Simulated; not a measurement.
Input and output of a self-consistent single point for a (100) slab of Li3Bi (cut from a parent of space group no. 225; 8 atoms in the cell) (unnamed code).

Level of theory: PBE, PAW files (plane waves; the unnamed code).

The change in words: atoms moved at random. Reference geometry:
```
BiLi3
1.0
    4.73124     0.00000     0.00000
   -4.73124     4.73124     0.00000
    0.00000     0.00000    15.01830
Bi Li
2 6
Direct
  0.00000   0.00000   0.66707
  0.00000   0.50000   0.44431
  0.50000   0.00000   0.33293
  0.50000   0.50000   0.33293
  0.00000   0.00000   0.44431
  0.50000   0.50000   0.55569
  0.50000   0.00000   0.55569
  0.00000   0.50000   0.66707
```

Reference input (self-consistent single point, DFT, PBE, plane waves, PAW files): basis.ecutwfc = 420 eV; kpoints.mp_grid.grid = 8 8 1; hamiltonian.xc = pbe; hamiltonian.pseudopotentials = {kind: paw} (the program's default PAW files); scf.occupations.method = gaussian; scf.occupations.width = 0.272 eV. This run's input differs from it in these lines:

Unnamed-code input:
```diff
@@ -7,10 +7,10 @@
   atoms:
-    - { symbol: Bi, position_ang: [0.000000, 0.000000, 10.018302] }
-    - { symbol: Bi, position_ang: [-2.365622, 2.365622, 6.672796] }
-    - { symbol: Li, position_ang: [2.365622, 0.000000, 4.999998] }
-    - { symbol: Li, position_ang: [0.000000, 2.365622, 4.999998] }
-    - { symbol: Li, position_ang: [0.000000, 0.000000, 6.672796] }
-    - { symbol: Li, position_ang: [0.000000, 2.365622, 8.345504] }
-    - { symbol: Li, position_ang: [2.365622, 0.000000, 8.345504] }
-    - { symbol: Li, position_ang: [-2.365622, 2.365622, 10.018302] }
+    - { symbol: Bi, position_ang: [-0.026107, -0.072946, 9.990278] }
+    - { symbol: Bi, position_ang: [-2.333804, 2.374309, 6.736594] }
+    - { symbol: Li, position_ang: [2.414250, -0.049082, 4.997234] }
+    - { symbol: Li, position_ang: [-0.006283, 2.399715, 5.050489] }
+    - { symbol: Li, position_ang: [-0.020122, 0.073230, 6.727898] }
+    - { symbol: Li, position_ang: [-0.025956, 2.385881, 8.330351] }
+    - { symbol: Li, position_ang: [2.326793, 0.077100, 8.269977] }
+    - { symbol: Li, position_ang: [-2.328770, 2.274276, 9.970394] }
 basis:
```

Output, abridged:

```
SCF iter   1: F=—  HF=-26030.605912 eV  |F-HF|=—  |Δ(HF+E_count)|=         —  Δρ=1.43e-2  dr2=9.50e0  ethr=3.10e-3  ⟨swp⟩=11.1  Hψ=6085  notcnv=0
all-band conjugate gradients solve this SCF's bands
preconditioner: auto → LDOS
SCF iter   2: F=—  HF=-26033.718996 eV  |F-HF|=—  |Δ(HF+E_count)|=    3.11e0  Δρ=2.51e-2  dr2=5.00e1  ethr=3.10e-3  ⟨swp⟩=5.0  Hψ=3157  notcnv=0  defer=66  recentre
   [... lines left out ...]
SCF iter   8: F=—  HF=-26028.736269 eV  |F-HF|=—  |Δ(HF+E_count)|=   1.30e-4  Δρ=8.45e-5  dr2=2.86e-4  ethr=4.93e-6  ⟨swp⟩=1.3  Hψ=1040  notcnv=0  defer=50
SCF iter   9: F=—  HF=-26028.736250 eV  |F-HF|=—  |Δ(HF+E_count)|=   1.92e-5  Δρ=2.73e-5  dr2=2.88e-5  ethr=5.96e-7  ⟨swp⟩=1.4  Hψ=1043  notcnv=0  defer=50
SCF iter  10: F=—  HF=-26028.736324 eV  |F-HF|=—  |Δ(HF+E_count)|=   7.49e-5  Δρ=7.92e-6  dr2=3.18e-6  ethr=6.01e-8  ⟨swp⟩=2.0  Hψ=1213  notcnv=0  defer=54
SCF iter  11: F=-26028.736324 eV  HF=-26028.736324 eV  |F-HF|=9.35e-10  |Δ(HF+E_count)|=   2.64e-8  Δρ=2.17e-6  dr2=2.54e-8  ethr=2.08e-10  ⟨swp⟩=15.3  Hψ=6279  notcnv=0
SCF 1 converged in 11 iterations: F = -26028.736324 eV  dr2 = 2.54e-8
Free energy (F): -26028.736324 eV
Internal energy: -26028.636030 eV  (E = F + TS)
E sigma→0 (E₀):  -26028.686177 eV
Entropy (-TS):   -0.100294 eV (-12.537 meV/atom)
Fermi energy:    0.827880 eV
--- Forces (eV/Å), atoms counted from 1 ---
  atom   1  Bi     0.00570844     0.22108419    -0.12647615
  atom   2  Bi    -0.15633651     0.05415900    -1.08279184
  atom   3  Li    -0.07303912     0.09032668     0.12545706
  atom   4  Li     0.07887652    -0.02309320     0.06413486
  atom   5  Li     0.02179038    -0.07213044     0.37604043
  atom   6  Li     0.13900423    -0.08829968     0.10201374
  atom   7  Li     0.02546846    -0.27632439     0.23727613
  atom   8  Li    -0.04148223     0.09427199     0.30435488
--- Stress (GPa, compression-positive) ---
       -0.677053      -0.001982       0.066023
       -0.001982      -0.572517       0.162931
        0.066023       0.162931       0.337083
  P = ⅓ Tr σ = -0.3042 GPa (-3.042 kbar)
  The stress holds the Pulay correction. Without it, at fixed plane waves, as pw.x and ABINIT print it: P = -0.3070 GPa
```

The run converged in 11 iterations. Against the reference run the free energy rises by 11.6 meV/atom and the largest force goes from 0.852 to 1.095 eV/Å.

The starting cell comes from a database of computed structures (which also holds hypothetical and non-ambient phases and stackings), without a prior relaxation at this level. The slab is cut from that crystal, and its faces are unrelaxed. For this run, on top of that: atoms moved at random. Spin-orbit coupling is off. The two faces of this cut differ, and no dipole correction was used. Forces in this geometry exceed 1 eV/Å.

Cost on one core of a shared machine: roughly 30 s.
